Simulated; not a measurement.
# Cost and accuracy: interaction energy of the frozen layers of TiSe2 on TiSe2 (TiSe2 octahedral (1T); facing atoms over hollows or bridges), by k-point mesh

Single points on one relaxed geometry. Cost is the processor time of all runs that the value needs, as a ratio to the cheapest row; the runs were made on one class of machine, shared with other work, so the ratios are rough and given to one figure. Meshes are listed for each cell used.

The numbers are results of PBE+D3(BJ) (plane waves to 420 eV, PAW), not measurements. No spin–orbit coupling; the runs are not spin-polarised. A dipole correction is on.

Settings tried: 3×3×1; 4×4×1; 6×6×1; 9×9×1; 12×12×1; 18×18×1; 24×24×1. The reference row is 24×24×1, with -34.11 meV/Å².

Q: Estimate the value and relative cost of each setting, and say which suffices for 0.20 meV/Å².

A: 
```json
[
 {"setting": "3×3×1", "relative cost": "1", "interaction energy of the frozen layers (meV/Å²)": "-31.73"},
 {"setting": "4×4×1", "relative cost": "1", "interaction energy of the frozen layers (meV/Å²)": "-33.34"},
 {"setting": "6×6×1", "relative cost": "1", "interaction energy of the frozen layers (meV/Å²)": "-34.03"},
 {"setting": "9×9×1", "relative cost": "2", "interaction energy of the frozen layers (meV/Å²)": "-34.32"},
 {"setting": "12×12×1", "relative cost": "3", "interaction energy of the frozen layers (meV/Å²)": "-34.15"},
 {"setting": "18×18×1", "relative cost": "7", "interaction energy of the frozen layers (meV/Å²)": "-34.03"},
 {"setting": "24×24×1", "relative cost": "10", "interaction energy of the frozen layers (meV/Å²)": "-34.11"}
]
```

Every row stays within 0.20 meV/Å² of the reference from 12×12×1 on (miss -0.04 meV/Å²), at a relative cost of 3 against 10.
